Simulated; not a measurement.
Consider Ir in the fcc (Cu type) structure (space group Fm-3m, No. 225; a = 3.8713 Å; relaxed with 0.1 eV smearing). Axes: x, y, z lie along the cube axes.

It is then changed as follows: biaxial strain +1.28 %, plane normal [001], relaxed out of plane (Cartesian); in-plane vectors clamped, the third vector and the atoms free.

Levels (PAW, earlier PAW set): PBE (420 eV, without spin-orbit coupling); r2SCAN (500 eV, without spin-orbit coupling).

The geometry is relaxed with PBE.

- PBE pressure: -5.0 GPa

How does going to r2SCAN change the pressure?

The pressure drops by 7.1 GPa (-5.0 GPa → -12.1 GPa).

Single points use the geometry relaxed with PBE. Their cutoffs differ, which shifts pressures a little. Stability against distortions was not tested. All final runs are without spin polarisation.
